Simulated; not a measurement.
Starting structure for a constructed model of the (111) surface of fcc Pt, a layer of Mo in place of the third plane (bottom of the slab: a bare face, its two planes held).

```xyz
6
Lattice="2.8072 0.0000 0.0000 -1.4036 2.4311 0.0000 0.0000 0.0000 28.0000" Properties=species:S:1:pos:R:3 pbc="T T T"
Pt     0.0000     1.6207     8.1618
Pt     1.4036     0.8104    10.4539
Pt     0.0000     0.0000    12.7460
Mo     0.0000     1.6207    15.1460
Pt     1.4036     0.8104    17.5461
Pt     0.0000     0.0000    19.8382
```

Computed with PBE (plane waves to 420 eV, PAW).

Model: 6-atom slab, 11.7 Å thick at the start, 15x15x1 mesh, Fermi-Dirac 0.1 eV, dipole correction, 2 atoms held, the rest relaxed; held to the start's symmetry, so lower structures may exist; no spin, no spin-orbit, no U. Held atoms (counted from 1): 1, 2.

### Question
Which atoms move most when this structure relaxes, how far, and what energy is gained?

### Answer
the energy falls by 0.32 eV. In PBE it is, or lies within 0.01 eV a 1x1 cell of, the lowest of the 2 structures of its composition computed so far; larger cells were not tried. Moves over a fifth of the largest (Å, atoms counted from 1):

| atom | Δx | Δy | Δz |
|---|---|---|---|
| Pt5 | 0.00 | 0.00 | -0.32 |
| Pt6 | 0.00 | 0.00 | -0.23 |
| Mo4 | 0.00 | 0.00 | -0.10 |
| Pt3 | 0.00 | 0.00 | 0.07 |

Path of the relaxation:

```tsv
step	E − E_final (eV)	largest force component (eV/Å)
1	0.320	1.906
2	0.053	0.466
3	0.006	0.205
5	0.000	0.023
6	0.000	0.036
7	0.000	0.000
```
